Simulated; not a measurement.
Take TiO2 in the rutile structure (space group P4_2/mnm, No. 136; a = 4.6435 Å, c = 2.9637 Å) as the base. Axes: x, y, z lie along a, b, c of the conventional cell.

Computed with PBE, PAW, 420 eV (no spin-orbit coupling), earlier PAW set.

Before the change:

The pressure is 0.00 GPa and the volume per atom is 10.65 Å³.

One thing is altered: biaxial strain −3.87 %, plane normal [001], relaxed out of plane (Cartesian); in-plane vectors clamped, the third vector and the atoms free.

**Question.** What does the calculation give for the pressure after the change?

**Answer.** The pressure (mean of the normal stresses, compression positive) goes from zero to 9.90 GPa.

**Question.** What happens to the hole mass?

**Answer.** The hole mass (principal values) amounts to 1.7, 1.8, 1.8 mₑ (at Γ).

**Question.** Predict the new volume per atom.

**Answer.** The volume per atom shrinks by 0.52 Å³, from 10.65 Å³ to 10.13 Å³.

The levels and masses belong to the bands next to the band gap. Effective masses come from finite differences of ±0.01 Å⁻¹. Stability against distortions was not tested. The final runs are not spin-polarised.
